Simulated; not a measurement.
# Response to strain in CsPbCl3

Consider CsPbCl$_{3}$ in the cubic perovskite structure (space group Pm-3m, No. 221).

```yaml
crystal:
  lattice:
    - [5.61875, 0.00000, 0.00000]
    - [0.00000, 5.61875, 0.00000]
    - [0.00000, 0.00000, 5.61875]
  atoms:
    - { symbol: Cs, position: [0.00000, 0.00000, 0.00000] }
    - { symbol: Pb, position: [0.50000, 0.50000, 0.50000] }
    - { symbol: Cl, position: [0.50000, 0.00000, 0.50000] }
    - { symbol: Cl, position: [0.00000, 0.50000, 0.50000] }
    - { symbol: Cl, position: [0.50000, 0.50000, 0.00000] }
```

Strains are applied to the cell and any free atomic positions relax.

Level of theory: DFT with PBEsol, PAW potentials and a 420 eV plane-wave cutoff, scalar-relativistic without spin-orbit coupling.

```csv
isotropic strain (%),pressure (GPa)
0,0.0
0.6,-0.4
1.2,-0.8
1.8,-1.2
2.4,?
3,-1.8
```

**Question.** Fit P = P₀ − Bδ + Cδ² with δ = (1 + ε)³ − 1 to the rows shown and predict the withheld row.

**Answer.** Least squares on the printed values gives P₀ = 0.0 GPa, B = 24.6 GPa, C = 53.6 GPa (largest residual 0.0 GPa); this predicts -1.5 GPa, and the run gives -1.5 GPa, in agreement.

Stability against distortions was not tested. Many cubic perovskites are stable only at high temperature; tilts and polar distortions were not tested. This is not the structure that CsPbCl3 has at room temperature and ambient pressure.
